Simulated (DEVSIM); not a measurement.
abrupt In0.49Ga0.51P n-p junction

Device: abrupt In0.49Ga0.51P n-p junction, at 300 K.

```tsv
layer (left to right)	material	thickness (μm)	Nd (cm⁻³)	Na (cm⁻³)	τn (s)	τp (s)
1	In0.49Ga0.51P	16.0	1.1e15	-	9e-9	9e-9
2	In0.49Ga0.51P	1.90	-	4.1e15	9e-9	9e-9
```

Left contact: ohmic. Right contact: ohmic. Voltage is applied to the left contact. Recombination: SRH at mid-gap, radiative. Mobility is constant in doping.

Constants are typed, rounded textbook-type inputs, not results; the design itself was drawn at random and stands for no fabricated device. Values at 300 K.

```tsv
parameter	In0.49Ga0.51P
gap (eV)	1.89
affinity (eV)	4
permittivity	11.8
Nc (cm⁻³)	9e17
Nv (cm⁻³)	1.3e19
μn (cm²/Vs)	1500
μp (cm²/Vs)	80
B (cm³/s)	1e-10
```

Model (solved in DEVSIM): 1D drift-diffusion, Boltzmann statistics, complete ionisation; no tunnelling, impact ionisation, image-force lowering or self-heating.

```
Item                                               Result
---------------------------------------------  ----------
Potential step across the device at zero bias     1.508 V
Largest field in the device at zero bias       20000 V/cm
Dark forward voltage at 1 A/cm²                   1.415 V
Dark forward voltage at 100 A/cm²                 2.030 V
```

Dark reverse current:

```json
[
 {"V (V)": "0.04", "J (A/cm²)": "1.7e-14"},
 {"V (V)": "0.10", "J (A/cm²)": "3.4e-14"},
 {"V (V)": "0.20", "J (A/cm²)": "5.8e-14"},
 {"V (V)": "0.30", "J (A/cm²)": "8.0e-14"},
 {"V (V)": "0.40", "J (A/cm²)": "1.0e-13"},
 {"V (V)": "0.60", "J (A/cm²)": "1.4e-13"},
 {"V (V)": "0.80", "J (A/cm²)": "1.8e-13"},
 {"V (V)": "1.00", "J (A/cm²)": "2.1e-13"},
 {"V (V)": "1.30", "J (A/cm²)": "2.6e-13"},
 {"V (V)": "1.60", "J (A/cm²)": "3.1e-13"},
 {"V (V)": "2.00", "J (A/cm²)": "3.6e-13"}
]
```

Dark forward current:

| V (V) | J (A/cm²) |
|---|---|
| -0.05 | -4.0e-14 |
| -0.15 | -3.9e-13 |
| -0.30 | -7.9e-12 |
| -0.40 | -5.8e-11 |
| -0.55 | -1.1e-9 |
| -0.65 | -8.4e-9 |
| -0.80 | -1.7e-7 |
| -0.90 | -1.3e-6 |
| -1.00 | -1.0e-5 |
| -1.15 | -0.00028 |
| -1.25 | -0.0043 |
| -1.40 | -0.66 |
| -1.50 | -6.7 |
| -1.60 | -19 |
| -1.75 | -43 |
| -1.85 | -62 |
| -2.00 | -93 |
| -2.10 | -120 |
| -2.25 | -160 |
| -2.35 | -180 |
